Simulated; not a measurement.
**CaO under a change: biaxial strain +1.54 %, plane normal [110], relaxed out of plane**

Take CaO in the rock salt structure (space group Fm-3m, No. 225; a = 4.831 Å) as the base. Axes: x, y, z lie along the cube axes.

The change: biaxial strain +1.54 %, plane normal [110], relaxed out of plane (Cartesian); in-plane vectors clamped, the third vector and the atoms free.

The values are results of PBE/PAW, no spin-orbit coupling, earlier PAW set, not measurements. k-mesh 12×12×12 (Γ-centred); smearing 0.05 eV (Fermi–Dirac).

The volume per atom increases by 0.32 Å³, from 14.09 Å³ to 14.41 Å³ and the shortest interatomic distance rises by 0.018 bohr to 4.582 bohr. The energy grows by 4.7 meV/atom and the pressure (mean of the normal stresses, compression positive) goes from zero to -2.26 GPa. The band gap decreases by 0.06 eV to 3.60 eV and the gap character comes out as indirect, Γ → T. The electron mass goes from 1.4 mₑ along k, 0.44 mₑ across (at X) to 1.4 mₑ along k, 0.45 mₑ across (at T) and the valence-band top at Γ (three highest levels, from the VBM) becomes 0.00, -0.06, -0.08 eV (base: 0.00, 0.00, 0.00 eV). The out-of-plane strain comes out as -0.79 % and the ratio −ε⊥/ε∥ comes out as 0.51. The mean in-plane stress (compression positive) comes out as -3.4 GPa.

A biaxial case was relaxed in a doubled cell and then solved in the primitive one. Masses are band curvatures over ±0.01 Å⁻¹ around the edge. Along k means along the line from Γ to the band edge. No phonon test of stability was made. k-point labels follow each cell's own Brillouin zone.
